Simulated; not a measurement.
Bader charge (e) of the atoms of the slab's upper half, from the top down, for the (100) surface of rock-salt TaC (in the relaxation 1 C–Ta, 1 S–Ta, 4 Ta–Ta bonds broke), S on all C sites of the second plane (bottom of the slab: a bare face, its two planes held).

These are PBE (plane waves to 420 eV, PAW) values and carry that method's errors.

Set-up: 12 atoms, 11.5 Å thick at the start; mesh 12x12x1; 0.1 eV smearing; dipole correction on; 4 atoms held, the rest relaxed; symmetry of the start imposed; no spin, no spin-orbit, no U. It is one candidate, not shown to be the stable structure of the face.

```tsv
atom	depth (Å)	Bader charge (e)
C11	0.00	-1.64
Ta12	0.11	1.85
S9	2.61	-1.10
Ta10	3.89	1.18
C7	6.02	-1.94
Ta8	6.07	1.63
```
